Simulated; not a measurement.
Take Al2Au (space group Fm-3m, No. 225; relaxed with 0.1 eV smearing) as the base.

```
CELL_PARAMETERS angstrom
      0.00000     3.03053     3.03053
      3.03053     0.00000     3.03053
      3.03053     3.03053     0.00000
ATOMIC_POSITIONS crystal
  Al 0.25000 0.25000 0.25000
  Al 0.75000 0.75000 0.75000
  Au 0.00000 0.00000 0.00000
```

Cartesian axes are those of the cell as printed.

Level of theory: Kohn–Sham DFT with the PBE functional, run with PAW and 420 eV plane waves, without spin-orbit coupling.

The change: compressive biaxial strain of 0.42 % in the plane normal to [111], as in epitaxy on a mismatched substrate; the out-of-plane cell vector and the atoms relax.

Q: How does this affect the out-of-plane strain?

A: The out-of-plane strain is +0.35 %.

Q: What does the calculation give for the energy relative to the base after the change?

A: The energy goes up by 0.4 meV/atom.

Whether these cells are dynamically stable was not tested.
